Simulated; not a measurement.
A run: TiTe2 with a change (two layers a cell, second shifted by a/√3 one way, start P-3m1); DFT with PBEsol-D3(BJ), PAW potentials and a 420 eV plane-wave cutoff, without spin-orbit coupling.

Input:

Input:
```yaml
crystal:
  lattice:
    - [3.5898249409, 0, 0]
    - [-1.7949124705, 3.108879594, 0]
    - [0, 0, 13.5979683154]
  atoms:
    - { symbol: Te, position: [0, 0, 0.1303757185] }
    - { symbol: Ti, position: [0.6666666667, 0.3333333333, 0.259103647] }
    - { symbol: Te, position: [0.3333333333, 0.6666666667, 0.388892026] }
    - { symbol: Te, position: [0.6666666667, 0.3333333333, 0.611107974] }
    - { symbol: Ti, position: [0.3333333333, 0.6666666667, 0.740896353] }
    - { symbol: Te, position: [0, 0, 0.8696242815] }
basis: { ecutwfc: 420, ecutrho_ratio: 4, xc_grid: 2, fft_grid_basis: typed }
kpoints: { mp_grid: { grid: [15, 15, 4] } }
hamiltonian:
  xc: pbesol
  dispersion: d3bj
  pseudopotentials: { kind: paw }
scf: { occupations: { method: fermi_dirac, width: 0.05 }, convergence: { dr2_threshold: 0.0000000006 } }
output: { forces: true, stress: true }
checkpoint: { write: state.ck, write_every: 1000 }
```

Output (explanatory and most iteration lines left out):

```
Pseudopotential: Te, paw, valence charge 16
Pseudopotential: Ti, paw, valence charge 12
Crystal: 6 atoms, lattice volume = 151.758 Å³
Basis set: ecut = 420 eV, 2907 PW (Γ), exchange–correlation on 48×48×192 points (8 copies of the dense FFT grid, shifted against one another)
Bands: 50, of which v1, the nominal top of the filled ones, is band 44 counted from 1 (43 counted from 0)
Symmetry: 12 space group operations
Space group: P-3m1 (ITA 164), of the structure as read, at distance tolerance 5.3e-5 Å
k-points: 100 of 900
Functional: x = pbesol(κ = 0.804, μ = 0.12345679012345678), c = pbesol(β = 0.046)
SCF iter   1: F=—  HF=-32560.872658 eV  |F-HF|=—  |Δ(HF+E_count)|=         —  Δρ=8.58e-3  dr2=2.28e-1  ethr=1.77e-3  ⟨swp⟩=6.2  Hψ=18796  notcnv=0
SCF iter   2: F=—  HF=-32560.867425 eV  |F-HF|=—  |Δ(HF+E_count)|=   5.23e-3  Δρ=8.40e-3  dr2=2.32e-1  ethr=2.60e-4  ⟨swp⟩=3.0  Hψ=8791  notcnv=0
SCF 1 converged in 9 iterations: F = -32560.844913 eV  dr2 = 5.52e-11
SCF converged after 9 iterations
Free energy (F): -32560.844913 eV
Internal energy: -32560.820609 eV  (E = F + TS)
E sigma→0 (E₀):  -32560.832761 eV
Entropy (-TS):   -0.024304 eV (-4.051 meV/atom)
Fermi energy:    11.040744 eV
  E_disp       = -2.983961  (pairwise vdW)
--- Forces (eV/Å), atoms counted from 1 ---
  atom   1  Te    -0.00000000    -0.00000000    -0.00053277
  atom   2  Ti    -0.00000000     0.00000000     0.00063510
  atom   3  Te     0.00000000     0.00000000     0.00001169
  atom   4  Te    -0.00000000     0.00000000    -0.00001169
  atom   5  Ti     0.00000000     0.00000000    -0.00063510
  atom   6  Te    -0.00000000     0.00000000     0.00053277
--- Stress (GPa, compression-positive) ---
        0.002341       0.000000      -0.000000
        0.000000       0.002341       0.000000
       -0.000000       0.000000       0.002131
  P = ⅓ Tr σ = 0.0023 GPa (0.023 kbar)
```

Stability against distortions was not tested. The final runs are not spin-polarised. The cell was made from TiTe2 in the CdI2 type structure (space group P-3m1, No. 164; layered, stacked along the Cartesian z axis) by this change: the layers are restacked (two layers a cell, second shifted by a/√3 one way, start P-3m1; a/√3 is a third of the long diagonal of a hexagonal layer's cell, and shifts in brackets are in units of the in-plane vectors) and relaxed.
